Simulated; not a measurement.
## What biaxial strain −1.15 %, plane normal [001], relaxed out of plane does to Mn3Rh

Consider Mn3Rh in the Cu3Au type structure (space group Pm-3m, No. 221; a = 3.5534 Å; not spin-polarised; relaxed with 0.1 eV smearing). Axes: x, y, z lie along the cube axes.

Now apply this change: biaxial strain −1.15 %, plane normal [001], relaxed out of plane (Cartesian); in-plane vectors clamped, the third vector and the atoms free.

Computed with PBEsol (plane waves to 420 eV, PAW, no spin-orbit coupling). k-mesh 16×16×16 (Γ-centred); smearing 0.1 eV (Fermi–Dirac).

- Volume per atom: 11.10 Å³ (base 11.22 Å³)
- Shortest interatomic distance: 2.484 Å (base 2.513 Å)
- Energy relative to the base (free energy F): +4.0 meV/atom
- Pressure (mean of the normal stresses, compression positive): 3.4 GPa (base 0.0 GPa)
- Band gap: zero (base zero)
- Out-of-plane strain: +1.26 %
- Ratio −ε⊥/ε∥: 1.10
- Mean in-plane stress (compression positive): +5.0 GPa

Final structure (turned so that z lies along the plane normal):

```
CELL_PARAMETERS angstrom
      3.51257     0.00000     0.00000
      0.00000     3.51257     0.00000
      0.00000     0.00000     3.59826
ATOMIC_POSITIONS crystal
  Mn 0.00000 0.50000 0.50000
  Mn 0.50000 0.00000 0.50000
  Mn 0.50000 0.50000 0.00000
  Rh 0.00000 0.00000 0.00000
```

No phonon test of stability was made. Real Mn3Rh is a triangular (non-collinear) antiferromagnet, an order that was not tried here: the base was started with parallel Mn moments, which died away, and all final runs are without spin polarisation. The values therefore describe a hypothetical non-magnetic state, whose lattice constant (3.553 Å) is far below that of the database structure it was started from (3.813 Å), and not the response of the real material.

The program is an electronic-structure code.
